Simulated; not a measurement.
# A self-consistent single point of CsPbCl3 (P4mm, 5 atoms in the cell) with the unnamed code

Level of theory: PBE (plane waves, PAW; the unnamed code).

Input as run:

Unnamed-code input:
```yaml
# CsPbCl3
crystal:
  lattice:
    - [5.63805000, 0.00000000, 0.00000000]
    - [0.00000000, 5.63805000, 0.00000000]
    - [0.00000000, 0.00000000, 5.63805000]
  atoms:
    - { symbol: Cs, position: [0.00000000, 0.00000000, 0.00886800] }
    - { symbol: Pb, position: [0.50000000, 0.50000000, 0.50000000] }
    - { symbol: Cl, position: [0.50000000, 0.00000000, 0.50000000] }
    - { symbol: Cl, position: [0.00000000, 0.50000000, 0.50000000] }
    - { symbol: Cl, position: [0.50000000, 0.50000000, 0.00000000] }
basis:
  ecutwfc: 420.0
kpoints:
  mp_grid: { grid: [5, 5, 5] }
hamiltonian:
  xc: pbe
  pseudopotentials: { kind: paw }
scf:
  occupations: { method: fermi_dirac, width: 0.05 }
output:
  forces: true
  eigenvalues: true
  stress: true
```

Output, abridged:

```
WARN dft: RAYON_NUM_THREADS=1 ignored (pool sized by the plan → 1); use --threads N
Pseudopotentials: kind: paw
Pseudopotential: Cs, paw, valence charge 9
Pseudopotential: Pb, paw, valence charge 14
Pseudopotential: Cl, paw, valence charge 7
Crystal: 5 atoms, lattice volume = 179.220 Å³
Basis set: ecut = 420 eV, 3431 PW (Γ), exchange–correlation on 80×80×80 points (8 copies of the dense FFT grid, shifted against one another)
Bands: 27, of which v1, the nominal top of the filled ones, is band 22 counted from 1 (21 counted from 0)
Symmetry: 8 space group operations
Space group: P4mm (ITA 99), of the structure as read, at distance tolerance 5.6e-5 Å
k-points: 18 of 125 (time reversal used)
Initial density: superposition of atomic densities (neutral atoms: chi_scale 0, normalization atom), corrected by the library's trained network
Initial wavefunctions: pseudopotential atomic-orbital guess
Eigensolver: davidson
Functional: x = pbe(κ = 0.804, μ = 0.2195149727645171), c = pbe(β = 0.06672455060314922)
SCF iter   1: F=—  HF=-20823.313370 eV  |F-HF|=—  |Δ(HF+E_count)|=         —  Δρ=5.21e-4  dr2=2.49e-4  ethr=1.77e-3  ⟨swp⟩=7.2  Hψ=2498  notcnv=0
all-band conjugate gradients solve this SCF's bands
preconditioner: auto → Resta (q_TF=auto, 2.159 Å⁻¹)
SCF iter   2: F=—  HF=-20823.312402 eV  |F-HF|=—  |Δ(HF+E_count)|=   9.68e-4  Δρ=2.17e-4  dr2=5.17e-5  ethr=5.66e-7  ⟨swp⟩=3.0  Hψ=1193  notcnv=0  defer=2
SCF iter   3: F=—  HF=-20823.312437 eV  |F-HF|=—  |Δ(HF+E_count)|=   3.44e-5  Δρ=1.05e-4  dr2=9.88e-6  ethr=1.17e-7  ⟨swp⟩=2.0  Hψ=828  notcnv=0  defer=2
SCF iter   4: F=—  HF=-20823.312464 eV  |F-HF|=—  |Δ(HF+E_count)|=   2.79e-5  Δρ=2.92e-5  dr2=1.24e-6  ethr=2.25e-8  ⟨swp⟩=2.0  Hψ=846  notcnv=0  defer=2
SCF iter   5: F=—  HF=-20823.312467 eV  |F-HF|=—  |Δ(HF+E_count)|=   2.22e-6  Δρ=9.97e-6  dr2=2.15e-7  ethr=2.81e-9  ⟨swp⟩=2.0  Hψ=711  notcnv=0  defer=2
SCF iter   6: F=-20823.312467 eV  HF=-20823.312467 eV  |F-HF|=4.24e-9  |Δ(HF+E_count)|=   4.61e-8  Δρ=1.72e-6  dr2=7.53e-9  ethr=2.27e-10  ⟨swp⟩=9.6  Hψ=2456  notcnv=0
SCF 1 converged in 6 iterations: F = -20823.312467 eV  dr2 = 7.53e-9
SCF converged after 6 iterations
Free energy (F): -20823.312467 eV
Harris-Foulkes:  -20823.312467 eV  (|F-HF|=4.24e-9)
Internal energy: -20823.312467 eV  (E = F + TS)
E sigma→0 (E₀):  -20823.312467 eV
Fermi energy:    4.754924 eV
--- Per-component energies (eV) ---
  E_band       = -240.731404
  E_kinetic    = 912.711690
  E_local      = -2689.141449  (includes V_loc(G=0)·N_el)
  E_nonlocal   = 465.701519
  E_hartree    = 1018.432179
  E_xc         = -718.159087
  E_vxc        = -626.695444  (∫ρ·V_xc dr)
  E_paw        = -17446.743440  (= ΣΔE_a)
  E_vpaw       = -340.168361  (= ΣTr[D̂ρ^β])
  E_aug_tail   = 0.000315  (compensation charges beyond the density's cutoff)
  E_ewald      = -2366.114195
  E_smearing   = -0.000000  (= −TS)
  E_closure    = 0.000000  (closes the sum)
  Σ components = -20823.312467   (vs F -20823.312467, Δ=0.00e0)
--- Forces (eV/Å), atoms counted from 1 ---
  atom   1  Cs    -0.00000000     0.00000000    -0.00928414
  atom   2  Pb    -0.00000000     0.00000000     0.01263490
  atom   3  Cl     0.00000000     0.00000000    -0.00387601
  atom   4  Cl     0.00000000     0.00000000    -0.00387601
  atom   5  Cl     0.00000000     0.00000000     0.00440457
  max |Σ_I F_I| component: 3.32e-6 eV/Å
--- Stress (GPa, compression-positive) ---
        1.233460       0.000000      -0.000000
        0.000000       1.233460       0.000000
       -0.000000       0.000000       1.233765
  P = ⅓ Tr σ = 1.2336 GPa (12.336 kbar)
  The stress holds the Pulay correction. Without it, at fixed plane waves, as pw.x and ABINIT print it: P = 1.2282 GPa
--- Band table (eV; the first three rows and the last of 18) ---
  k-point 0: bands = ["-17.4212", "-12.8830", "-12.8829", "-12.6611", "-12.6610", "-12.6610", "-11.1598", "-10.3388", "-10.3383", "-4.2219", "-4.2219", "-4.2217", "-2.7110", "-0.6581", "-0.6581", "-0.6577", "1.3391", "1.3394", "1.3394", "1.4381", [...]
  k-point 1: bands = ["-17.4205", "-12.8830", "-12.8505", "-12.6615", "-12.6615", "-12.6611", "-11.1134", "-10.4413", "-10.3382", "-4.2175", "-4.2152", "-4.2152", "-3.1396", "-0.6330", "-0.6330", "0.0851", "1.3006", "1.3064", "1.3064", "1.4024", [...]
  k-point 2: bands = ["-17.4194", "-12.8828", "-12.7963", "-12.6623", "-12.6623", "-12.6611", "-10.9721", "-10.6766", "-10.3371", "-4.2105", "-4.2043", "-4.2043", "-3.5712", "-0.5908", "-0.5908", "0.7515", "1.2405", "1.2518", "1.2518", "1.3450", [...]
  k-point 17: bands = ["-17.4165", "-12.7405", "-12.7404", "-12.6636", "-12.6635", "-12.6635", "-10.7974", "-10.7120", "-10.7114", "-4.8747", "-4.2628", "-4.2625", "-4.2509", "0.7425", "0.8031", "0.8034", "0.9905", "0.9909", "1.6766", "1.6772", [...]
```

The run converged in 6 iterations.

The starting cell has typed, rounded lattice constants, without a prior relaxation at this level. Its lattice was rescaled by up to half a per cent. One atom was moved a little off its site on purpose. Spin-orbit coupling is off. The unnamed code's pressure includes its estimate of the finite-basis (Pulay) stress.
